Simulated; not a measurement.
Take a 16-atom supercell of LiCl in the rock salt structure (space group Fm-3m, No. 225) at its relaxed geometry as the base.

```yaml
crystal:
  lattice:
    - [0.00000, 5.15039, 5.15039]
    - [5.15039, 0.00000, 5.15039]
    - [5.15039, 5.15039, 0.00000]
  atoms:
    - { symbol: Cl, position: [0.00000, 0.00000, 0.00000] }
    - { symbol: Cl, position: [0.00000, 0.00000, 0.50000] }
    - { symbol: Cl, position: [0.00000, 0.50000, 0.00000] }
    - { symbol: Cl, position: [0.00000, 0.50000, 0.50000] }
    - { symbol: Cl, position: [0.50000, 0.00000, 0.00000] }
    - { symbol: Cl, position: [0.50000, 0.00000, 0.50000] }
    - { symbol: Cl, position: [0.50000, 0.50000, 0.00000] }
    - { symbol: Cl, position: [0.50000, 0.50000, 0.50000] }
    - { symbol: Li, position: [0.25000, 0.25000, 0.25000] }
    - { symbol: Li, position: [0.25000, 0.25000, 0.75000] }
    - { symbol: Li, position: [0.25000, 0.75000, 0.25000] }
    - { symbol: Li, position: [0.25000, 0.75000, 0.75000] }
    - { symbol: Li, position: [0.75000, 0.25000, 0.25000] }
    - { symbol: Li, position: [0.75000, 0.25000, 0.75000] }
    - { symbol: Li, position: [0.75000, 0.75000, 0.25000] }
    - { symbol: Li, position: [0.75000, 0.75000, 0.75000] }
```

The values are results of PBE (plane waves to 420 eV, PAW, no SOC), not measurements.

One neutral defect a cell, atoms relaxed at fixed cell.

One change was made to it. Results:

| quantity | base | after |
|---|---|---|
| pressure | 0.0 GPa | 4.3 GPa |
| largest displacement of a host atom from its site in the perfect cell | – | 0.19 Å |

Q: Name the change that was made.
A. K on a Li site
B. I on a Cl site, symmetric start
C. H interstitial (started 2.01 Å from the nearest host atom)

A: A, K on a Li site. For comparison, the pressure in the other runs: H interstitial (started 2.01 Å from the nearest host atom) gives 1.1 GPa; I on a Cl site, symmetric start gives 2.7 GPa.

In so small a cell the defect repeats every few ångströms: this is an ordered compound, not a dilute defect. Defects with a symmetric start kept the site's symmetry and may sit on a saddle; the others started slightly shaken. K on a Li site and I on a Cl site each replace an ion by one of the same charge, so all shells stay closed and no magnetic moment is expected.

The program is an electronic-structure code.
